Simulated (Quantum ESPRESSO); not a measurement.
Convergence test for Os2Si2La (I4/mmm, 5 atoms in the cell)

```
CELL_PARAMETERS angstrom
     -2.09975     2.09975     5.03045
      2.09975    -2.09975     5.03045
      2.09975     2.09975    -5.03045
ATOMIC_POSITIONS crystal
  Os 0.75000 0.25000 0.50000
  Os 0.25000 0.75000 0.50000
  Si 0.37500 0.37500 0.00000
  Si 0.62500 0.62500 0.00000
  La 0.00000 0.00000 0.00000
```

Method of the run: PBEsol, GBRV 1.5 ultrasoft (PBESOL) pseudopotentials (plane waves; Quantum ESPRESSO 7.5).

The starting cell comes from a database of published, mostly measured structures (it also holds non-ambient and calculated ones), without a prior relaxation at this level. Spin polarisation is off. In the base run, with a pressure of about -6 GPa the cell is away from its equilibrium volume at this level. In the base run, forces exceed 1 eV/Å.

Held fixed: ecutwfc = 40 Ry; ecutrho = 320 Ry; occupations = smearing; smearing = gauss; degauss = 0.0036749 Ry; potentials = {Os: os_pbesol_v1.2.uspp.F.UPF, Si: si_pbesol_v1.uspp.F.UPF, La: la_pbesol_v1.uspp.F.UPF}; conv_thr = 1e-10 Ry.

ΔF is the free energy per atom less that of the last row (automatic 11 11 11 0 0 0).

```tsv
K_POINTS	ΔF (meV/atom)	pressure (GPa)	largest force (eV/Å)	k-points	plane waves
automatic 1 1 1 0 0 0	1338.6	9.76	0.328	1	2515
automatic 2 2 2 0 0 0	-114.3	-9.66	1.290	4	2584
automatic 3 3 3 0 0 0	-11.0	-6.18	1.454	6	2579
automatic 4 4 4 0 0 0	-9.2	-5.91	1.459	13	2584
automatic 5 5 5 0 0 0	-0.26	-5.79	1.498	18	2578
automatic 6 6 6 0 0 0	2.0	-5.75	1.410	30	2586
automatic 8 8 8 0 0 0	0.50	-5.82	1.339	59	2584
automatic 9 9 9 0 0 0	0.17	-5.82	1.319	75	2582
automatic 11 11 11 0 0 0	0.00	-5.81	1.368	126	2584
```

Energy within 10 meV/atom of the last row: from K_POINTS = automatic 4 4 4 0 0 0 on; the one before it is off by 11 meV/atom.

Largest force within 0.02 eV/Å of the last row: only the last setting itself: the one before it still differs by 0.049 eV/Å, so the series does not show convergence to this tolerance.
